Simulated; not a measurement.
The parent structure is BAs in the zinc blende structure (space group F-43m, No. 216; a = 4.7679 Å).

The change: full substitution B → Ga, then cell and atoms are relaxed.

Levels (PAW): PBEsol (420 eV, no spin-orbit coupling); r2SCAN (500 eV, no SOC); HSE06 (420 eV, no spin-orbit coupling).

At the geometry relaxed with PBEsol, these levels gave the following band gaps, in shuffled order: (a) 0.42 eV, (b) 1.40 eV, (c) 0.99 eV.

### Question
Match each gap to its level.

### Answer
(a) PBEsol; (b) HSE06; (c) r2SCAN.

Single points use the geometry relaxed with PBEsol. No phonon test of stability was made.
